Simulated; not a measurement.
Cell and atoms of molten Zr₆Si₁₆O₄₄: The frame is taken from the liquid, at a set temperature of 3300 K (mean kinetic temperature of the stretch 3169 K), run with the CHGNet potential and a short-range wall. O atoms were pushed apart under 1.9 Å during the dynamics, to hinder bonds among them. The volume is set by the preparation, not predicted. It is a model cell: composition and starting density were chosen by hand, and all elements were melted together. The stretch lasted under a few ps.

```xyz
66
Lattice="9.6650 0.0000 0.0000 0.0000 9.6650 0.0000 0.0000 0.0000 9.6650" Properties=species:S:1:pos:R:3 pbc="T T T"
Zr     0.7091     0.5731     8.3194
Zr     3.6989     3.5213     4.6271
Zr     2.5657     3.8155     8.2303
Zr     0.5480     6.9220     5.2840
Zr     8.3373     2.1668     1.1227
Zr     6.1143     6.6412     2.6950
Si     3.6020     7.9322     4.5592
Si     8.8022     7.5682     1.2241
Si     7.8200     5.0921     7.0086
Si     7.8986     4.5856     0.1672
Si     3.5695     1.2403     9.6225
Si     1.8816     0.4756     5.2528
Si     5.6227     7.1151     7.1367
Si     6.4390     1.8355     8.8581
Si     1.0229     6.7752     8.7230
Si     7.2658     0.0169     6.6566
Si     3.9783     7.5904     0.1335
Si     0.7606     5.1012     2.4484
Si     5.0722     0.3371     4.3088
Si     3.6042     3.6104     1.7237
Si     7.8897     4.1625     4.2080
Si     1.0439     0.2336     1.9769
O      4.3605     9.0753     9.5677
O      6.4871     9.0052     4.9889
O      4.5583     7.4773     5.8431
O      9.3281     6.7954     9.4815
O      6.3220     5.6509     7.3231
O      7.1297     0.8468     0.4140
O      3.2720     2.0396     1.3938
O      7.4982     8.0238     1.9736
O      2.5674     2.1091     4.4825
O      4.5570     6.8030     8.3834
O      2.9958     4.6474     0.3182
O      6.6960     5.3335     4.0939
O      3.4289     3.9906     6.6407
O      4.7770     8.5532     3.4083
O      0.1245     1.3409     2.3449
O      9.4645     9.0665     1.1866
O      8.7934     9.4662     7.2193
O      4.8545     4.2451     2.2846
O      5.3877     1.8756     4.3753
O      2.5583     6.8522     4.3801
O      4.4938     6.7549     1.4588
O      0.9285     7.6867     7.3840
O      7.5705     3.8502     5.7542
O      0.3353     6.8303     2.3387
O      2.6867     1.6248     8.4095
O      6.9368     3.1764     0.2963
O      7.2134     5.8117     0.9880
O      4.8458     2.2393     8.9149
O      1.9681     3.9965     2.5205
O      3.5254     0.0514     5.1922
O      1.4308     1.4383     6.5958
O      0.1318     5.0265     4.0954
O      6.6063     8.2991     7.6307
O      0.6908     9.0074     5.2518
O      2.0326     0.4131     0.5992
O      2.1182     7.4044     9.6053
O      9.2821     4.4635     1.2396
O      8.2757     4.7150     8.3328
O      9.5226     2.3176     9.0485
O      1.6599     9.3143     3.3397
O      7.7007     3.3002     2.9453
O      8.4947     6.3893     6.2344
O      1.3023     5.1813     8.2309
O      6.9782     1.4894     7.3265
```

These are PBE, scalar-relativistic without spin-orbit coupling (plane waves to 420 eV, PAW) values and carry that method's errors. Sampling: the zone centre alone; Fermi-Dirac width 0.1 eV; no spin polarisation.

**Question.** What static pressure (without the ions' kinetic part) does the frame have on this sampling and cutoff?

**Answer.** -1.26 GPa

**Question.** Predict the force on each atom.

**Answer.** 
```csv
atom,Fx,Fy,Fz
Zr1,-0.21,1.09,-0.19
Zr2,0.88,-1.20,1.26
Zr3,-1.00,-2.15,3.95
Zr4,-0.43,3.31,1.97
Zr5,6.85,-3.74,5.55
Zr6,0.56,0.28,-3.64
Si7,3.78,3.03,1.61
Si8,3.58,-1.02,-0.04
Si9,-4.00,2.91,-10.30
Si10,0.13,3.64,4.65
Si11,0.65,-4.44,2.94
Si12,-2.42,2.82,-1.70
Si13,-2.81,-0.15,1.89
Si14,-0.49,-1.32,1.56
Si15,1.40,-1.59,-3.17
Si16,0.47,-4.69,0.95
Si17,-2.28,-3.84,-2.13
Si18,-3.69,0.95,-0.41
Si19,2.55,-2.59,2.03
Si20,-6.09,2.18,-5.85
Si21,-0.38,2.31,0.10
Si22,3.27,-4.23,-2.04
O23,-0.27,5.82,0.28
O24,0.18,4.57,2.35
O25,0.71,-1.10,0.00
O26,-3.66,0.88,2.01
O27,-0.25,-0.28,-1.54
O28,-2.00,-0.10,-2.59
O29,2.56,1.66,1.06
O30,-3.07,-1.02,2.11
O31,-0.57,0.03,0.17
O32,-0.99,1.12,1.23
O33,2.14,-2.89,1.56
O34,0.18,1.44,-1.06
O35,2.65,0.45,-6.13
O36,-1.59,0.16,0.44
O37,-3.67,6.79,1.41
O38,0.95,-0.71,-1.77
O39,-0.67,1.21,-0.37
O40,1.55,0.41,3.74
O41,-1.47,1.11,-0.32
O42,-2.85,-2.82,-0.15
O43,0.19,1.07,0.14
O44,0.89,-0.67,-1.55
O45,2.00,0.26,2.77
O46,0.12,-2.45,-0.03
O47,-1.95,1.34,-1.84
O48,-1.82,4.15,-3.51
O49,-0.71,-0.50,-0.01
O50,1.38,-1.44,0.71
O51,1.99,0.88,0.94
O52,0.71,-2.63,-0.21
O53,-0.43,-2.04,-2.29
O54,-1.25,-0.71,-0.50
O55,0.20,2.42,-2.15
O56,-0.12,-2.42,1.30
O57,-1.50,-1.28,-0.40
O58,5.21,1.05,2.45
O59,0.51,-1.12,-0.44
O60,3.41,-3.04,4.91
O61,-0.02,-2.00,0.44
O62,2.80,0.73,-0.52
O63,0.68,-2.08,-0.97
O64,1.52,-1.09,-0.56
O65,-2.09,2.25,-1.06
O66,-1.91,1.03,0.94
```
(forces in eV/Å)
